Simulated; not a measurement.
Response to strain in BeSe

The parent structure is BeSe in the zinc blende structure (space group F-43m, No. 216; a = 5.1777 Å). Axes: x, y, z lie along the cube axes.

Strains are applied to the cell and any free atomic positions relax; under biaxial strain the out-of-plane vector relaxes too; under stress the whole cell relaxes.

Level of theory: PBE/PAW, no spin-orbit coupling, earlier PAW set.

Notes on the quantities. pressure: mean of the normal stresses, compression positive.

```csv
case,band gap,gap character,pressure,volume per atom,smallest direct gap
base,2.67 eV,"indirect, Γ → X",0.0 kbar,17.35 Å³,4.22 eV
"biaxial strain −3.08 %, plane normal [001], relaxed out of plane",2.36 eV,"indirect, Γ → X",32.0 kbar,16.67 Å³,4.39 eV
"biaxial strain +2.65 %, plane normal [001], relaxed out of plane",2.40 eV,"indirect, Γ → M",-22.3 kbar,17.90 Å³,(withheld)
"biaxial strain −3.91 %, plane normal [111], relaxed out of plane",2.31 eV,"indirect, Γ → F",55.7 kbar,16.27 Å³,3.90 eV
"biaxial strain +2.77 %, plane normal [111], relaxed out of plane",2.60 eV,"indirect, Γ → F",-29.9 kbar,18.14 Å³,3.68 eV
"biaxial strain +4.20 %, plane normal [111], relaxed out of plane",2.56 eV,"indirect, Γ → F",-42.7 kbar,18.55 Å³,3.41 eV
isotropic strain +0.61 %,2.71 eV,"indirect, Γ → X",(withheld),17.67 Å³,4.09 eV
isotropic strain +5.35 %,2.95 eV,"indirect, Γ → X",-86.5 kbar,20.29 Å³,3.16 eV
"uniaxial stress, 5 GPa tension along x",2.49 eV,"indirect, Γ → X",–,(withheld),3.92 eV
tensor shear ε_xy = −3.99 %,2.16 eV,"indirect, Γ → X",3.1 kbar,17.32 Å³,3.53 eV
```

### Question
Complete the table.

### Answer

- biaxial strain +2.65 %, plane normal [001], relaxed out of plane, smallest direct gap: 3.84 eV
- isotropic strain +0.61 %, pressure: -13.2 kbar
- uniaxial stress, 5 GPa tension along x, volume per atom: 17.75 Å³

Stability under load was not tested beyond the relaxation. k-point labels follow each cell's own Brillouin zone.
